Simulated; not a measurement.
A stack in vacuum: SnSe2 (1×1) on GaSe (1×1), started at antiparallel, no shift (SnSe2 octahedral (1T); with Se of the lower layer towards Se of the upper; facing atoms over hollows or bridges; layers strained to one cell).

Values marked by level come from PBE+D3(BJ) (plane waves to 420 eV, PAW); PBE+D3(BJ) with spin-orbit coupling (plane waves to 420 eV, PAW); HSE06 (plane waves to 420 eV, PAW). Geometries and values that name no level are of the first. Values not marked SOC have no spin–orbit coupling. Its k-point mesh 9×9×1, Fermi–Dirac width 0.01 eV. HSE06 ran on meshes of its own (9×9×1); its edges and gaps are taken over the mesh and over extra points off it, mostly where PBE has its edges. A dipole correction is on.

Task: Predict its spacing, binding, gap and band alignment.

Result: 
```
Property                                                                                                                                     Value
---------------------------------------------------------------------------------------------------  ---------------------------------------------
gap between facing atomic planes                                                                                                            3.08 Å
step of the vacuum level across the stack (top less bottom)                                                                               +0.09 eV
in-plane strain of SnSe2 against the same sheet relaxed alone                                                                               -1.4 %
interaction energy of the frozen layers                                                                                               -19.9 meV/Å²
interaction energy without the D3 term at this geometry                                                                                +3.5 meV/Å²
PBE gap over the mesh and listed points off it                                                       0.63 eV, indirect (lowest direct gap 1.14 eV)
valence and conduction edges under the vacuum level of the lower face                                                             5.65 and 5.02 eV
HSE06 gap at the same geometry                                                                                                             1.24 eV
PBE+SOC gap at the same geometry                                                                                                           0.61 eV
valence and conduction offsets, upper less lower, from the shift of the potential inside the sheets                             +0.11 and -1.24 eV
pair of offsets from the separate layers' vacuum levels                                                                         +0.02 and -1.33 eV
alignment of the rigid sheets, which mixing between the layers can blur                                                        type I (straddling)
```
